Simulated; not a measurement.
Starting structure for Au on the 1x1 (110) surface of rutile TiO2 (cut with top plane O), one in a 2x1 cell, started at the site 'over O at depth 1.2 Å'.

Host crystal: rutile TiO2, with a band gap (PBE, scalar-relativistic without spin-orbit coupling).

```yaml
crystal:
  lattice:
    - [5.92763, 0.00000, 0.00000]
    - [0.00000, 6.56689, 0.00000]
    - [0.00000, 0.00000, 31.50000]
  atoms:
    - { symbol: O, position: [0.00000, 0.00000, 0.29869] }
    - { symbol: O, position: [0.50000, 0.00000, 0.29869] }
    - { symbol: O, position: [0.25000, 0.68846, 0.33664] }
    - { symbol: O, position: [0.75000, 0.68846, 0.33664] }
    - { symbol: O, position: [0.25000, 0.31154, 0.33664] }
    - { symbol: O, position: [0.75000, 0.31154, 0.33664] }
    - { symbol: Ti, position: [0.00000, 0.50000, 0.34831] }
    - { symbol: Ti, position: [0.50000, 0.50000, 0.34831] }
    - { symbol: Ti, position: [0.25000, 0.00000, 0.33246] }
    - { symbol: Ti, position: [0.75000, 0.00000, 0.33246] }
    - { symbol: O, position: [0.00000, 0.00000, 0.38055] }
    - { symbol: O, position: [0.50000, 0.00000, 0.38055] }
    - { symbol: O, position: [0.00000, 0.50000, 0.40535] }
    - { symbol: O, position: [0.50000, 0.50000, 0.40535] }
    - { symbol: O, position: [0.25000, 0.19592, 0.44574] }
    - { symbol: O, position: [0.75000, 0.19592, 0.44574] }
    - { symbol: O, position: [0.25000, 0.80408, 0.44574] }
    - { symbol: O, position: [0.75000, 0.80408, 0.44574] }
    - { symbol: Ti, position: [0.00000, 0.00000, 0.43812] }
    - { symbol: Ti, position: [0.50000, 0.00000, 0.43812] }
    - { symbol: Ti, position: [0.25000, 0.50000, 0.45163] }
    - { symbol: Ti, position: [0.75000, 0.50000, 0.45163] }
    - { symbol: O, position: [0.00000, 0.50000, 0.48751] }
    - { symbol: O, position: [0.50000, 0.50000, 0.48751] }
    - { symbol: O, position: [0.00000, 0.00000, 0.51249] }
    - { symbol: O, position: [0.50000, 0.00000, 0.51249] }
    - { symbol: O, position: [0.25000, 0.69592, 0.55426] }
    - { symbol: O, position: [0.75000, 0.69592, 0.55426] }
    - { symbol: O, position: [0.25000, 0.30408, 0.55426] }
    - { symbol: O, position: [0.75000, 0.30408, 0.55426] }
    - { symbol: Ti, position: [0.00000, 0.50000, 0.56188] }
    - { symbol: Ti, position: [0.50000, 0.50000, 0.56188] }
    - { symbol: Ti, position: [0.25000, 0.00000, 0.54837] }
    - { symbol: Ti, position: [0.75000, 0.00000, 0.54837] }
    - { symbol: O, position: [0.00000, 0.00000, 0.59465] }
    - { symbol: O, position: [0.50000, 0.00000, 0.59465] }
    - { symbol: O, position: [0.00000, 0.50000, 0.61945] }
    - { symbol: O, position: [0.50000, 0.50000, 0.61945] }
    - { symbol: O, position: [0.25000, 0.18846, 0.66336] }
    - { symbol: O, position: [0.75000, 0.18846, 0.66336] }
    - { symbol: O, position: [0.25000, 0.81154, 0.66336] }
    - { symbol: O, position: [0.75000, 0.81154, 0.66336] }
    - { symbol: Ti, position: [0.00000, 0.00000, 0.65169] }
    - { symbol: Ti, position: [0.50000, 0.00000, 0.65169] }
    - { symbol: Ti, position: [0.25000, 0.50000, 0.66754] }
    - { symbol: Ti, position: [0.75000, 0.50000, 0.66754] }
    - { symbol: O, position: [0.00000, 0.50000, 0.70131] }
    - { symbol: O, position: [0.50000, 0.50000, 0.70131] }
    - { symbol: Au, position: [0.25000, 0.18846, 0.73877] }
```

These are PBE (plane waves to 420 eV, PAW) values and carry that method's errors.

Slab: 49 atoms, 12.7 Å thick at the start under the adsorbate; k 4x3x1, smearing 0.01 eV, dipole-corrected; 24 atoms held, the rest relaxed; start symmetry kept, larger cells not searched; spin-polarised, no spin-orbit, no U, no dispersion correction. Held atoms (counted from 1): 1, 2, 3, 4, 5, 6, 7, 8, 9, 10, 11, 12, 13, 14, 15, 16, 17, 18, 19, 20, 21, 22, 23, 24.

Which atoms move most when this structure relaxes, how far, and what energy is gained?

the energy falls by 0.19 eV. The run ends with a moment of 1.0 μB a cell. At the end the atom nearest to Au is an O at 2.50 Å, followed by another O at 2.97 Å and two Ti at 3.12 Å. In PBE this structure is, or lies within 0.03 eV of, the lowest of the starts that converged. Moves over a fifth of the largest (Å, atoms counted from 1):

```csv
atom,Δx,Δy,Δz
Au49,0.00,-0.74,-0.04
```

Path of the relaxation:

```csv
step,E − E_final (eV),largest force component (eV/Å)
1,0.187,0.551
2,0.080,0.254
3,0.033,0.130
4,0.010,0.069
5,0.002,0.045
7,0.000,0.022
```
